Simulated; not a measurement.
Consider S vacancy in monolayer 1H WS2, neutral cell. The step: one S atom jumps into the vacancy from a nearby S site; the atom moves 3.01 Å along (-0.95, 0.00, 0.00) of the unit cell; the moving atom starts with neighbours 2 S at 3.10; W at 2.40, W at 2.42, W at 2.44 Å and ends with 2 S at 3.10; W at 2.40, W at 2.42, W at 2.44 Å. DFT values are from the program (plane-wave PAW, 420 eV unless said) in a cell of 48 host sites, spin-restricted, static, with no finite-size correction. The charge state is imposed; whether it is stable for some Fermi level was not computed. Forms of the defect that were not tried may lie lower. For the PBE band: the saddle point's order was not checked, and it lies on a symmetry element of the cell, where a band can be held.

| Level | Forward barrier (eV) | Cost of the band or of the saddle's single point |
|---|---|---|
| CHGNet universal potential (has no charge state), its own band | 0.99 | - |
| PBE, the Γ point alone, band relaxed | 2.87 | around 17 core-minutes (rough) |
| PBE, a 2×2×1 k-point mesh through Γ, same geometries | 2.79 | about 4 core-minutes (a rough figure) |
| r2SCAN at 500 eV, the Γ point alone, same geometries | ? | roughly 4 core-minutes |

Question: Fill in the missing entries.

Answer: 
- r2SCAN at 500 eV, the Γ point alone, same geometries, Forward barrier (eV): 3.13

The program is a first-principles code.
